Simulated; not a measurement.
## MgSe under a change: x(Mo) = 0.75, 8 atoms, I4/mmm

Base system: MgSe in the rock salt structure (space group Fm-3m, No. 225; a = 5.508 Å).

The other end (x = 1) is MgMo in the rock salt structure (space group Fm-3m, No. 225; a hypothetical phase, not in the database extracts checked): 18.62 Å³/atom, gap zero; this end may not be an ambient phase.

Now apply this change: Mo replaces 75.0 % of the Se, ordered in a cell of 8 atoms (starting symmetry I4/mmm) and fully relaxed.

Level of theory: PBE/PAW, scalar-relativistic without spin-orbit coupling. Γ-centred 12×12×12 mesh, Fermi–Dirac width 0.05 eV, for the changed cell.

```json
{
  "volume_per_atom": "21.11 Å³ (base 20.89 Å³)",
  "band_gap": "zero (base 1.77 eV)",
  "magnetic_state": "ferrimagnetic (base not spin-polarised)",
  "largest_site_moment": "2.30 μB (base 0.00 μB)",
  "mixing_energy": "+0.44 eV/atom (to 0.01 eV only: unlike meshes or grids) (against an end that may be hypothetical)",
  "mean_first_shell_distances": "Se–Mg 2.737 Å (end compound 2.754 Å), Mo–Mg 2.773 Å (end compound 2.650 Å)"
}
```

Final structure:

```
Mg4Mo3Se
1.0
   -2.77993     2.77993     5.46414
    2.77993    -2.77993     5.46414
    2.77993     2.77993    -5.46414
Se Mo Mg
1 3 4
Direct
  0.00000   0.00000   0.00000
  0.50000   0.50000   0.00000
  0.25000   0.75000   0.50000
  0.75000   0.25000   0.50000
  0.75731   0.75731   0.00000
  0.24269   0.24269   0.00000
  0.00000   0.50000   0.50000
  0.50000   0.00000   0.50000
```

The magnetic state is the one reached from the starting moments; the real material's order can differ, and small cells can't hold many antiferromagnetic ones. Each cell is one ordered arrangement of few atoms, which overstates ordering effects compared with a random alloy. Stability against distortions was not tested. Spin-polarised in the final run: Mg4Mo3Se; the other runs are not. MgMo has a high density of states at the Fermi level and may be magnetic at this level, so the mixing energy and the Mo–Mg distances compare a magnetic cell with an end held non-magnetic, and part of the differences may come from that.
